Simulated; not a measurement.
Base system: InSb in the zinc blende structure (space group F-43m, No. 216; a = 6.556 Å).

Modification: every In is replaced by Al, then cell and atoms are relaxed.

Levels (PAW): r2SCAN (500 eV, without spin-orbit coupling); HSE06+SOC (420 eV, spin-orbit coupling included).

The geometry is relaxed with r2SCAN.

```
Quantity                                    Value
----------------------------  -------------------
r2SCAN band gap                           1.51 eV
r2SCAN valence-band top at Γ  0.00, 0.00, 0.00 eV
```

How does going to HSE06+SOC change the band gap and valence-band top at Γ?

The band gap grows by 0.047 eV, from 1.51 eV to 1.55 eV; the valence-band top at Γ (three highest Kramers pairs, from the VBM) becomes 0.00, 0.00, -0.72 eV (r2SCAN: 0.00, 0.00, 0.00 eV). The threefold valence maximum splits by Δso ≈ 0.72 eV.

Single points use the geometry relaxed with r2SCAN. HSE06 was sampled on its mesh, a few special points and the semilocal edge points, so its gap is an upper bound. The spin-orbit shifts are approximate. With Sb present, leaving out spin-orbit coupling can change the band edges. Stability against distortions was not tested. The runs without spin-orbit coupling are not spin-polarised. The zero or small gap of InSb can change with the level of theory.
